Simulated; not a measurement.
# ZnSe: electrons 5.0×10^21 cm⁻³

Take ZnSe in the zinc blende structure (space group F-43m, No. 216; a = 5.733 Å) as the base.

Perturbation: 0.236 electrons added to each cell, a density of 5.0×10^21 cm⁻³, with a uniform compensating background at fixed cell and a 300 K Fermi–Dirac width.

Method: PBE (PAW; 420 eV plane waves; without spin-orbit coupling). Settings: 23×23×23 k-points, 0.0259 eV Fermi–Dirac smearing.

```csv
quantity,base,changed,shift
gap between the host's bands,1.15 eV,1.07 eV,-0.08 eV
gap character,direct at Γ,direct at Γ,–
"valley order (the lowest conduction-band minima on the path, energy above the VBM, named in the base's zone)",Γ 1.15 eV; L along ⟨111⟩ 2.49 eV,Γ 1.07 eV; L along ⟨111⟩ 2.41 eV,–
Fermi level relative to the doped band's edge (positive inside the band; to 0.05 eV),–,+1.85 eV,–
```

Final structure:

```xyz
2
Lattice="0.0000 2.8665 2.8665 2.8665 0.0000 2.8665 2.8665 2.8665 0.0000" Properties=species:S:1:pos:R:3 pbc="T T T"
Se     4.2998     4.2998     4.2998
Zn     0.0000     0.0000     0.0000
```
Cell charge -0.235536.

Charged cell with a jellium background: band edges are those of the host's band count, energies are not comparable with the neutral cell, and many-body gap narrowing is missing. No symmetry-breaking start was tried, so stability is untested.
